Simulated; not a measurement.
How far PBE and r2SCAN part for TlI, tensor shear ε_xy = +3.19 %

Take TlI in the CsCl type structure (space group Pm-3m, No. 221; a = 4.286 Å; a model cell) as the base. Axes: x, y, z lie along the cube axes.

(Cell as relaxed with PBE.)

Levels (PAW): PBE (420 eV, no spin-orbit coupling); r2SCAN (500 eV, no spin-orbit coupling).

Each level relaxes its own structure.

| base | PBE | r2SCAN |
|---|---|---|
| volume per atom | 39.37 Å³ | 38.25 Å³ |
| lattice parameter a | 4.286 Å | 4.245 Å |
| band gap | 1.82 eV | 2.08 eV |

Perturbation: a pure shear with ε_xy = ε_yx = 0.0319, atoms relaxed at fixed cell.

| quantity | PBE | r2SCAN |
|---|---|---|
| band gap | 1.68 eV | (withheld) |
| energy relative to the base (free energy F) | +2.3 meV/atom | (withheld) |
| shift of the gap caused by the change | -0.14 eV | (withheld) |

Given the PBE results, estimate those of r2SCAN.


- band gap, r2SCAN: 1.91 eV
- energy relative to the base (free energy F), r2SCAN: +3.2 meV/atom
- shift of the gap caused by the change, r2SCAN: -0.16 eV

PBE's band gap lies 0.23 eV below r2SCAN's; PBE's energy relative to the base lies 1.0 meV/atom below r2SCAN's; PBE's shift of the gap caused by the change lies 0.02 eV above r2SCAN's. Neither level is exact; r2SCAN is the comparison here, not a measurement.

Spin-orbit coupling, missing from the scalar runs, can matter with I and Tl. The cells carry an imposed strain or load. Stability against distortions was not tested.
